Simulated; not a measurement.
A calculation on SiRh (P2₁3, No. 198, 8 atoms in the cell; start mp-1483) returned lattice constant a 4.645 Å, cohesive energy 7.33 eV/atom.

Q: Which level of theory produced these numbers?
A) PBE-D3(BJ)
B) PBE
C) PBEsol
D) LDA

A: D, LDA

The others give: PBE 4.718 Å, 5.93 eV/atom; PBE-D3(BJ) 4.668 Å, 6.51 eV/atom; PBEsol 4.673 Å, 6.69 eV/atom.

Unless a cell is named, each level is at its own relaxed cell (LDA 12.53, PBE 13.13, PBE-D3(BJ) 12.72, PBEsol 12.75 Å³/atom).

Caveats: the relaxation could not lower the start's symmetry, so the cell can be a saddle point above a distorted one (PBE, PBE-D3(BJ), PBEsol, LDA). The program's density-functional and Hartree–Fock values are scalar-relativistic unless marked +SOC, with PAW data made under PBE.

A start named mp-… is a Materials Project structure, which need not be a measured phase.
